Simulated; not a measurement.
The parent structure is GaSe in the beta-GaS type structure (space group P6_3/mmc, No. 194; a = 3.7049 Å, c = 15.5079 Å; layered, stacked along the Cartesian z axis).

The change: a hydrostatic pressure of 1.8 GPa.

Levels (PAW, earlier PAW set): PBEsol-D3(BJ) (420 eV, no spin-orbit coupling); r2SCAN (500 eV, without spin-orbit coupling); HSE06 (420 eV, spin-orbit coupling left out); PBEsol+SOC (420 eV, with spin-orbit coupling).

One geometry, relaxed with PBEsol-D3(BJ), under each level:

The valence-band top lists the three highest levels at Γ (Kramers pairs under SOC), from the VBM.

| level | band gap | lowest conduction level above the VBM at special points | valence-band top at Γ | hole mass |
|---|---|---|---|---|
| PBEsol-D3(BJ) | 0.70 eV | M 0.70 eV; K 0.77 eV; Γ 1.03 eV; L 1.10 eV | 0.00, -1.25, -1.25 eV | 0.075 mₑ along c, 2.0 mₑ across (at Γ) |
| r2SCAN | 1.09 eV | M 1.13 eV; K 1.09 eV; Γ 1.68 eV; L 1.50 eV | – | – |
| HSE06 | 1.42 eV | M 1.52 eV; K 1.42 eV; Γ 2.05 eV | – | – |
| PBEsol+SOC | 0.67 eV | M 0.67 eV; K 0.75 eV; Γ 1.01 eV; L 1.07 eV | 0.00, -1.13, -1.27 eV | 0.075 mₑ along c, 1.4 mₑ across (at Γ) |

Single points use the geometry relaxed with PBEsol-D3(BJ). Their cutoffs differ, which shifts pressures a little. HSE06 was sampled on its mesh, a few special points and the semilocal edge points, so its gap is an upper bound. Differences between runs with and without spin-orbit coupling are approximate. Load acts through the strain it causes; cell and atoms are relaxed under it. Effective masses come from finite differences of ±0.01 Å⁻¹. Stability against distortions was not tested.
